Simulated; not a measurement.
Consider TiC in the rock salt structure (space group Fm-3m, No. 225; a = 4.329 Å).

The other end (x = 1) is TiOs in the rock salt structure (space group Fm-3m, No. 225; a hypothetical phase, not in the database extracts checked): 16.46 Å³/atom, gap zero; this end may not be an ambient phase.

Method: plane-wave PAW DFT at the r2SCAN level (unnamed code 500 eV), spin-orbit coupling left out, earlier PAW set.

Os replaces a fraction x of C; each row is one arrangement (x, atoms in the cell, starting space group or random), fully relaxed.

One change was made to it. Results:

```csv
quantity,base,after
mixing energy (to 0.01 eV only: unlike meshes or grids) (against an end that may be hypothetical),–,+0.15 eV/atom
shortest interatomic distance,2.164 Å,1.966 Å
```

Problem. Name the change that was made.
A. x(Os) = 0.75, 8 atoms, I4/mmm
B. x(Os) = 0.667, 6 atoms, Immm
C. x(Os) = 0.5, 4 atoms, R-3m
D. x(Os) = 0.333, 6 atoms, Immm

Solution. A, x(Os) = 0.75, 8 atoms, I4/mmm. For comparison, the mixing energy in the other runs: x(Os) = 0.667, 6 atoms, Immm gives -0.33 eV/atom; x(Os) = 0.333, 6 atoms, Immm gives +0.30 eV/atom; x(Os) = 0.5, 4 atoms, R-3m gives -0.35 eV/atom.

Each cell is one ordered arrangement of few atoms, which overstates ordering effects compared with a random alloy. Spin-orbit coupling, missing from the scalar runs, can matter with Os. Stability against distortions was not tested. All final runs are without spin polarisation. Under x(Os) = 0.667, 6 atoms, Immm and x(Os) = 0.5, 4 atoms, R-3m the cell changed shape so far that it is another structure.
